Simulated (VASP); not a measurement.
# LiCl: band gap against strain

LiCl (rock salt, Fm-3m, 16.211 Å³/atom and stress up to 0.02 GPa in the relaxed cell, cube axes along x, y and z) under an equal strain ε along x and y, with z held. PBEsol in VASP (plane waves, PAW), 600 eV, 10×10×10 Γ-centred mesh, Gaussian smearing 0.05 eV; ions are relaxed, or left where forces stay under 0.02 eV/Å, within the symmetry of each cell. Gaps are the smallest on the run's k-mesh, which can miss an edge that lies off it, without spin-orbit coupling; in all rows the valence edge lies at Γ and the conduction edge at Γ.

Here s stands for strain and Eg for gap.

```
strain (%)  gap (eV)
----------  --------
0.00           6.367
0.50           6.304
1.00           6.241
1.50           6.179
3.00               ?
```

### Question
Fit Eg against s with a straight line, and predict the withheld value at s = 3.00.

### Answer
Means: s 0.75000, Eg 6.2728. About the means, the sum of products is -0.15675 and the sum of squares of s is 1.2500; the slope is their ratio. Least squares gives Eg = 6.3668 - 0.12540·s. Residuals (row less fit): 0.0002, -0.0001, -0.0004, 0.0003; standard error 0.0004 (degrees of freedom: 2). Over these rows the gap moves by -12.54 ± 0.03 eV per unit strain. At the withheld row, Eg = 6.3668 - 0.12540 × 3.0 = 5.9906 eV. The calculation gives 6.002 eV, 0.0114 eV above the prediction (3.1 % of the range of Eg in the table with the withheld value included). The row lies outside the fitted rows, so this is an extrapolation. The scatter of the fitted rows lies at the last printed digit.

A polynomial of degree 2 through the 6 other runs of the series gives 6.002 there, so most of the miss is curvature that the fit leaves out. Rows are the converged runs of the series near zero and its far end, less any whose ions stayed unrelaxed beside relaxed ones; series whose fitted rows scatter by over a few per cent of the range, as at a crossing or softening among them, aren't shown in this form. Most that stay on the fit to the last digits aren't either.
